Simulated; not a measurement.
Band offset of NaI/KBr (110) on NaI by the potential line-up, from a (110) superlattice of 7 layers of NaI and 7 of KBr (both in the rock salt type), in-plane lattice that of NaI; the cell holds Na7I7K7Br7. Offsets are the edge of KBr less that of NaI.

Values marked by level come from PBE (plane waves to 420 eV, PAW); HSE06 (plane waves to 420 eV, PAW). Geometries and values that name no level are of the first. Spin–orbit coupling is left out; PBE gaps are too small against experiment; with elements this heavy it can move edges by tenths of an eV. Its k-point mesh 5×4×1, Fermi–Dirac width 0.01 eV. HSE06 ran on meshes of its own (4×3×4); its edges and gaps are taken over the mesh and over extra points off it, mostly where PBE has its edges.

| quantity (eV) | NaI | KBr |
|---|---|---|
| valence edge over the bulk's mean potential (HSE06) | -2.042 | -1.676 |
| conduction edge over the same (HSE06) | 2.557 | 3.824 |

In the superlattice the mean electrostatic potential energy in KBr lies -1.530 eV against that in NaI (PBE).

Task: Work out the offsets and the type of alignment.

Result: Valence: -1.676 − (-2.042) + (-1.530) = -1.16 eV. Conduction: 3.824 − (2.557) + (-1.530) = -0.26 eV. The junction is type II (staggered).
